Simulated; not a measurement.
Base system: Cd in the hcp (Mg type) structure (space group P6_3/mmc, No. 194; a = 3.0161 Å, c = 5.8191 Å).

The other end (x = 1) is Be in the hcp (Mg type) structure (space group P6_3/mmc, No. 194): 7.91 Å³/atom, gap zero.

The values are results of Kohn–Sham DFT with the PBE functional, run with PAW and 420 eV plane waves, without spin-orbit coupling, not measurements.

Before the change:

* **Volume per atom**: 22.92 Å³

Modification: Be replaces 50.0 % of the Cd, ordered in a cell of 8 atoms (starting symmetry Pmm2) and fully relaxed.

Starting cell:

```
CELL_PARAMETERS angstrom
     -2.64247     0.00000     0.00000
      0.00000     0.00000    -5.09832
      0.00000    -9.15378     0.00000
ATOMIC_POSITIONS crystal
  Be 0.00000 0.25000 0.83333
  Be 0.50000 0.25000 0.58333
  Be 0.00000 0.25000 0.33333
  Cd 0.50000 0.25000 0.08333
  Cd 0.50000 0.75000 0.91667
  Cd 0.00000 0.75000 0.66667
  Be 0.50000 0.75000 0.41667
  Cd 0.00000 0.75000 0.16667
```

**Question.** What does the calculation give for the volume per atom and mixing energy after the change?

**Answer.** The volume per atom shrinks by 6.83 Å³ to 16.09 Å³; the mixing energy is +0.38 eV/atom (to 0.01 eV only: unlike meshes or grids).

These are small ordered cells, not random alloys; other orderings at the same x differ. No phonon test of stability was made. Pure Be stayed hcp on relaxing. Under x(Be) = 0.5, 8 atoms, Pmm2 the cell changed shape so far that it is another structure.
